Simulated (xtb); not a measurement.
xtb 6.7.1, GFN2-xTB: Sr(NMe2)(SH)(dme) (C[N](C)[Sr]1([SH])<-[O](C)CC[O]->1C), 28 atoms. The geometry is a generated start, not checked to be a minimum at this level.

```
Quantity                   Value
-----------------  -------------
run flags                 --grad
method                  GFN2-xTB
--acc                1 (default)
--etemp (K)        300 (default)
basis functions               73
valence electrons             66
```

```xyz
28

Sr     1.3353     1.0861    -0.8642
N      1.4944    -1.3209    -0.7617
C      0.8490    -1.7174     0.4572
C      2.8367    -1.8436    -0.7643
H      0.8112    -2.8127     0.5327
H      1.3734    -1.3539     1.3665
H     -0.1758    -1.3447     0.4693
H      3.4432    -1.4833     0.0913
H      2.8152    -2.9405    -0.6937
H      3.3396    -1.5685    -1.6931
S      2.9229     1.7511     1.3204
H      4.0624     1.1977     0.9317
C     -0.5593     1.3520     2.3147
O     -0.7641     1.5381     0.9315
C     -2.0474     1.1533     0.5056
C     -2.1544     1.4488    -0.9907
O     -1.2162     0.7265    -1.7526
C     -1.6251    -0.5812    -2.0987
H      0.4768     1.6262     2.5149
H     -0.7217     0.3059     2.6025
H     -1.2300     1.9944     2.8991
H     -2.8193     1.7221     1.0469
H     -2.2066     0.0813     0.7018
H     -1.9175     2.5062    -1.1443
H     -3.1756     1.2515    -1.3387
H     -2.0190    -1.1306    -1.2407
H     -0.7376    -1.0957    -2.4605
H     -2.3905    -0.5480    -2.8830
```

One run each on 1 thread. Values of broydamp tried: 0.02, 0.05, 0.1, 0.2, 0.4 (default), 0.6, 0.8, 1.

### Question
Predict the course of the SCC iterations along this series.

### Answer
Fewest SCC iterations, within one of each other: 0.2 with 20, 0.4 (default) with 21. The count rises to 41 at 0.02. All converge to one solution.

```csv
broydamp,SCC iterations,end
0.02,41,same solution
0.05,37,same solution
0.1,22,same solution
0.2,20,same solution
0.4 (default),21,same solution
0.6,23,same solution
0.8,23,same solution
1,33,same solution
```
